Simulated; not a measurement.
Results of r²SCAN+rVV10 (PAW) for C (model structure, P1, No. 1, 8 atoms in the cell).

Settings: plane-wave cutoff 560 eV, 14×12×12 k mesh (along the axes of the cell as run), Fermi–Dirac smearing 0.05 eV, scalar-relativistic PAW data made under PBE.

Cell (relaxed at this level):

```yaml
crystal:
  lattice:
    - [4.24076, 0.94117, -0.44462]
    - [2.54139, 4.30666, -0.01984]
    - [-0.22007, 0.17856, 4.80986]
  atoms:
    - { symbol: C, position: [0.69558, 0.26653, 0.71057] }
    - { symbol: C, position: [0.44258, 0.08742, 0.37032] }
    - { symbol: C, position: [0.62794, 0.57628, 0.77552] }
    - { symbol: C, position: [0.61821, 0.83805, 0.89482] }
    - { symbol: C, position: [0.99058, 0.43165, 0.34426] }
    - { symbol: C, position: [0.68908, 0.81640, 0.20329] }
    - { symbol: C, position: [0.61630, 0.03644, 0.68602] }
    - { symbol: C, position: [0.79680, 0.41200, 0.54125] }
```

**Question.** Estimate the band gap and Γ–Γ gap that the calculation returns.

**Answer.** 
* **band gap**: 0.04 eV (read on the k mesh and under three smearing widths, so not firm: it may close between the mesh points)
* **Γ–Γ gap**: 1.19 eV

Computed values are for the static lattice.

A model structure was made by putting elements into a prototype or built by hand; it is no filed structure and need not be a known phase.
